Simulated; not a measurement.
System: rock-salt CsH. Method: PBE-D3(BJ) (PAW).

Run with plane-wave cutoff 520 eV, scalar-relativistic PAW data made under PBE.

Computed at the level's own relaxed cell.

Estimate the lattice parameter a that the calculation returns.


lattice parameter a: 6.317 Å

Spin–orbit coupling is not included.

Computed values are for the static lattice.

Cost on a shared machine: about 11 core-seconds (a rough figure).

The program is a quantum-chemistry and plane-wave code.
